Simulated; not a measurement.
Base system: HfO2 in the fluorite structure (space group Fm-3m, No. 225; a = 5.0976 Å). Axes: x, y, z lie along the cube axes.

The change: tensor shear ε_yz = −1.15 % (engineering shear γ = -0.0230), atoms relaxed at fixed cell.

Levels (PAW): PBE (420 eV, no spin-orbit coupling); PBE+SOC (420 eV, noncollinear with spin-orbit coupling).

The geometry is relaxed with PBE.

| Quantity | Value |
|---|---|
| PBE pressure | 0.7 kbar |
| PBE width of the top valence band | 1.78 eV |
| PBE band gap | 3.75 eV |

Predict the pressure, width of the top valence band and band gap from PBE+SOC.

The pressure falls by 2.2 kbar, from 0.7 kbar to -1.5 kbar; the width of the top valence band decreases by 0.09 eV to 1.69 eV; the band gap remains 3.75 eV.

Single points use the geometry relaxed with PBE. Differences between runs with and without spin-orbit coupling are approximate. Spin-orbit coupling, missing from the scalar runs, can matter with Hf. The cells carry an imposed strain or load. Whether these cells are dynamically stable was not tested. This is not the structure that HfO2 has at room temperature and ambient pressure.
